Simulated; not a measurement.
# Step by step: formation energy of Li3Al13O (R3) from the elements

Consider the formation energy of Li3Al13O (R3) from the elements. Reaction: 3 Li (bcc) + 13 Al (fcc) + 1/2 O2 (gas) → Li3Al13O (R3). A negative value means that the right-hand side lies lower. The value is per atom of the solid.

Li3Al13O (R3), 17 atoms in the cell; this is a structure built by hand that this text hasn't matched to a measured one. Conventional cell: a = b = 9.8082 Å, c = 9.5218 Å, α = β = 90.00°, γ = 120.00°.

Setting: static, neutral cells (PAW) whose structures rest at the PBE+D3(BJ) level. The program runs with its default PAW set. Other levels take these structures. The lattices are those relaxed with PBE+D3(BJ), so at other levels the solids can be strained, which adds to the spread. Larger cells are relaxed on a coarser mesh till forces fall under 0.03 eV/Å, which some starts already meet.

Total energies of the cells in eV, at zero smearing width. They compare only within one column; the weights balance every element.

```
cell           atoms  weight   PBE+D3(BJ)         RPBE
-------------  -----  ------  -----------  -----------
Li3Al13O (R3)     17      +2  -8174.11032  -8210.92206
Li (bcc)           1      −6   -204.86466   -205.42168
Al (fcc)           1     −26   -537.84798   -540.42815
O2 (gas)           2      −1  -1129.94420  -1133.88935
```

PBE+D3(BJ): 2 × (-8174.11032) − 6 × (-204.86466) − 26 × (-537.84798) − (-1129.94420) = -5.041 eV; dividing by 34 atoms gives -0.15 eV/atom.

RPBE: 2 × (-8210.92206) − 6 × (-205.42168) − 26 × (-540.42815) − (-1133.88935) = -4.293 eV; dividing by 34 atoms gives -0.13 eV/atom.

What follows from the PBE+D3(BJ) value: A formula unit of Li3Al13O has 17 atoms, so it forms with -0.1483 × 17 = -2.521 eV, or -243.2 kJ/mol at 96.485 kJ/mol per eV.
